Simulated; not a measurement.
Consider interstitial H in RbBr (Fm-3m), charge state +1. The step: several atoms move together, H the farthest; the atom moves 2.46 Å along (-0.25, 0.00, 0.25) of the unit cell; the moving atom starts with neighbours 2 Br at 1.73 Å and ends with 2 Br at 1.73 Å. A PBE band (plane-wave PAW, the Γ point alone, 64 host sites, 59 SCF runs with any check of the saddle's order, static, no finite-size correction) gives a forward barrier of 0.38 eV. The program found a first-order saddle point. The charge state is imposed; whether it is stable for some Fermi level was not computed. Sites that were not tried may lie lower.

Single points at the band's start and saddle point can refine it. Rough cost of one point, in units of the band's mean SCF on the same machine:

```json
[
 {"Level": "PBE, a 2×2×2 k-point mesh shifted by half a step", "Cost of one point": "about 9"},
 {"Level": "r2SCAN at 500 eV, the Γ point alone", "Cost of one point": "about 3"}
]
```

Task: Which of these move the barrier by more than 0.1 eV, and how far does each move it?

Result: Not one does. PBE, a 2×2×2 k-point mesh shifted by half a step: 0.00 eV; r2SCAN at 500 eV, the Γ point alone: -0.04 eV. Each functional is compared with PBE at the same k-points.

The program is an electronic-structure code.
